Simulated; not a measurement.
# Energy of hypothetical 3R-MoS2-type SnSe2 (space group No. 160) less that of 1T (CdI2-type) SnSe2, by level of theory

No measured value is used here.

```tsv
level (code)	value (meV/atom)
PBE	226
PBEsol	191
PBE-D3(BJ)	194
r²SCAN	(withheld)
```

Question: What belongs in the gaps?

Answer: 
- r²SCAN, value (meV/atom): 279

Each level is taken at its own relaxed cell. In the 3R-MoS2-type phase the layers repeat every 6.31 Å under r²SCAN, against 5.81 Å under PBE, 5.70 Å under PBE-D3(BJ) and 5.66 Å under PBEsol, so the levels compare rather different structures. The program's density-functional and Hartree–Fock values are scalar-relativistic unless marked +SOC, with PAW data made under PBE.
